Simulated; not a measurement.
Where the default PAW files enter, the runs use the earlier of the program's two default sets.

Inside the gap of an insulator the Bloch states are evanescent, with a wavenumber k + iκ along the transport direction.

Consider the following.

```xyz
2
Lattice="4.0134 0.0000 0.0000 0.0000 4.0134 0.0000 2.0067 2.0067 2.8379" Properties=species:S:1:pos:R:3 pbc="T T T"
Al     0.0000     0.0000     0.0000
As     2.0067     4.0134     1.4189
```

Space group of this cell: F-43m, zinc blende. The cell is taken as given.

Transport runs along the normal of the first two printed cell vectors, the (001) plane of the conventional cell.

The gap is the functional's own, uncorrected, and κ follows it; spin-orbit coupling is left out. Mid-gap means the computed energy nearest the middle.

Task: Estimate the band gap and the smallest decay constant κ at mid-gap that r2SCAN returns for this system.

Result: Gap 1.81 eV on a 10×10×10 mesh; κ = 0.146 1/Å, at the zone centre.
